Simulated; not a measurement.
**A constructed model of the (111) surface of fcc Rh, (√3x√3)R30° layer of C, one a cell, in the hcp hollow (over a second-plane Rh atom) (bottom of the slab: a bare face, its two planes held)**

Method: PBE (plane waves to 420 eV, PAW).

Slab: 19 atoms, 12.7 Å thick at the start; k 9x9x1, smearing 0.1 eV, dipole-corrected; 6 atoms held, the rest relaxed from a constructed start, from which the C sank by 0.66 Å (the energy released depends on that start); held to the start's symmetry, so lower structures may exist; no spin, no spin-orbit, no U. In PBE it is, or lies within 0.01 eV a 1x1 cell of, the lowest of the 2 structures of its composition computed so far; larger cells were not tried.

```
Property                                       Result
-----------------------------  ----------------------
work function of the top face                 5.66 eV
energy released by relaxation                 2.16 eV
cost                           roughly 8 core-minutes
```
